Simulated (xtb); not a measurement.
xtb 6.7.1, GFN2-xTB: Zn(NMe2)(nacnac)(dme) (CC1=CC(C)=[N](C)->[Zn]2([N](C)C)([N]1C)<-[O](C)CC[O]->2C), 48 atoms. The geometry is a generated start, not checked to be a minimum at this level.

| Property | Result |
|---|---|
| method | GFN2-xTB |
| --acc | 1 (default) |
| --etemp (K) | 300 (default) |
| detailed input (--input) | none: ANC optimiser, Lindh (1995) Hessian, microcycle=20, maxdispl=1.0, hlow=0.01 (default) |
| basis functions | 105 |
| valence electrons | 110 |

Charge 0 and multiplicity 1 are set for this test and not shown to be the ground state.

The structure is relaxed from this start with --opt LEVEL for the levels crude, sloppy, loose, lax, normal, tight, vtight, extreme, once each. Up to the end of the extreme run atoms move by at most 1.7 Å along an axis.

**Question.** Choose the cheapest level whose final energy lies within 1 meV of that of extreme.

**Answer.** vtight: 185 cycles against 260, ending 0.57 meV above.

```tsv
level	cycles	energy above the extreme run (meV)	gradient norm (eV/Å)
crude	1	110	0.11
sloppy	1	110	0.11
loose	1	110	0.11
lax	1	110	0.11
normal	122	5.4	0.0084
tight	152	1.7	0.0045
vtight	185	0.57	0.0029
extreme	260	—	0.0020
```
